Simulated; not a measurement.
An H-capped diamond nanowire along [111], 38 atoms a period besides the caps, stretched and compressed along its axis from its relaxed period of 6.291 Å, atoms relaxed at each length.

Computed with PBE (plane waves to 420 eV, PAW). Mesh 1×1×6. No spin polarisation. One-dimensional cell, images about 11 Å apart. An idealised model, cut from the bulk lattice. Symmetry and one short period hold its shape; lower forms weren't sought. Buckling under compression is shut out by symmetry and the short period. Energies are free energies at a Fermi–Dirac width of 0.02 eV, from the unstrained cell.

```csv
strain (%),energy (meV a period),axial force (nN),PBE gap (eV)
-3.0,+610,-10.70,3.61
-1.5,+147,-5.09,3.63
0.0,0,-0.01,3.65
+1.5,+136,+4.56,3.65
+3.0,+528,+8.65,3.63
+6.0,+1960,+15.32,3.53
```

The slope of the force at zero strain is 320 nN.
